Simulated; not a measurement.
```
CELL_PARAMETERS angstrom
      3.65687     0.00000     0.00000
     -1.82843     3.16694     0.00000
      0.00000     0.00000    29.97266
ATOMIC_POSITIONS crystal
  Be 0.00000 0.00000 0.00039
  Se 0.00000 0.00000 0.07549
  Be 0.66667 0.33333 0.10057
  Se 0.66667 0.33333 0.17531
  Be 0.33333 0.66667 0.20030
  Se 0.33333 0.66667 0.27509
  Be 0.00000 0.00000 0.30008
  Se 0.00000 0.00000 0.37487
  Be 0.66667 0.33333 0.39985
  Se 0.66667 0.33333 0.47465
  Be 0.33333 0.66667 0.49962
  Se 0.33333 0.66667 0.57441
  Be 0.00000 0.00000 0.59955
  Se 0.00000 0.00000 0.67470
  Be 0.33333 0.66667 0.69995
  Se 0.33333 0.66667 0.77505
  Be 0.00000 0.00000 0.80012
  Se 0.00000 0.00000 0.87485
  Be 0.66667 0.33333 0.90000
  Se 0.66667 0.33333 0.97515
```

These are PBE (plane waves to 420 eV, PAW) values and carry that method's errors. No spin–orbit coupling; PBE gaps are too small against experiment. Its k-point mesh 9×9×2, Fermi–Dirac width 0.01 eV.

Task: Which polytype is this, and how does it compare with the cubic form?

Result: BeSe 10H (hccccchhch), stacking ACBACBABAC, hexagonality 40 %, space group P3m1 (a stacking that need not occur in nature); +2.2 meV/atom against 3C, layer spacing over a = 0.8196 (ideal 0.8165).
